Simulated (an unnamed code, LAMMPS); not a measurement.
# Si well of 13 atomic layers along [001] in random Si0.5Ge0.5, Ge share that oscillates in the well

Cell 16.85 × 16.85 × 55.31 Å, Si479Ge241, 720 atoms. Prepared with Tersoff's 1989 multicomponent potential (SiCGe.tersoff) (LAMMPS): minimisation of the atomic positions at fixed cell, where this potential gives a pressure of -3.6 GPa (tension). The DFT steps keep the same cell, so only shifts of atoms within it are compared, not lattice constants. 

That structure was relaxed on with PBE, support functions at accuracy medium on the grid of 370 eV run with the unnamed code. Basis: localised support functions (accuracy medium) on a full density matrix. k-points: zone centre alone; occupations: Fermi-Dirac, 0.010 eV; spin polarisation not allowed. Scalar-relativistic, no spin-orbit coupling.

Question: What does DFT change in the classical structure?

Answer: The energy falls by 0.4 meV an atom over 3 steps; atoms move by 0.013 Å root mean square, 0.03 Å at most.
```csv
quantity,classical minimum,after DFT steps
4-fold atoms (%),100.0,100.0
spread of bond angles (°),1.2,1.4
```
